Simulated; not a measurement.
**Mg2Ge: response to strain**

Take Mg$_{2}$Ge in the anti-fluorite structure (space group Fm-3m, No. 225; a = 6.421 Å) as the base.

Strains are applied to the cell and any free atomic positions relax.

The values are results of PBE, no spin-orbit coupling, not measurements.

Notes on the quantities. energy relative to the base: free energy F.

```csv
isotropic strain (%),energy relative to the base (meV/atom)
-3,30.5
-2.5,20.8
-2,?
-1,3.2
0,0.0
0.5,0.8
1,3.0
2,11.6
2.5,17.8
```

Fit ΔE = Aε² + Bε³ (ε in %) to the rows shown and predict the withheld row.

Least squares on the printed values gives A = 3.09 and B = -0.098 meV/atom (largest residual 0.1 meV/atom); this predicts 13.2 meV/atom, and the run gives 13.1 meV/atom, in agreement.

Stability against distortions was not tested.
